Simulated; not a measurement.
## Antifluorite Na2Te

The numbers are results of dielectric-dependent PBEsol hybrid (plane waves, PAW), not measurements.

Run with plane-wave cutoff 460 eV, 6×6×6 k mesh, Fermi–Dirac smearing 0.01 eV, scalar-relativistic PAW data made under PBE.

Cell (measured lattice):

```
CELL_PARAMETERS angstrom
      0.00000     3.65000     3.65000
      3.65000     0.00000     3.65000
      3.65000     3.65000     0.00000
ATOMIC_POSITIONS crystal
  Na 0.25000 0.25000 0.25000
  Na 0.75000 0.75000 0.75000
  Te 0.00000 0.00000 0.00000
```

For antifluorite Na2Te, the band gap is 3.27 eV (on the SCF k mesh).

Note: cell and atoms aren't relaxed at this level (pressure -0.6 GPa).

Spin–orbit coupling is not included; with these elements it can move the gap by several tenths of an eV or more.

The computed numbers hold no vibrational or temperature effects.
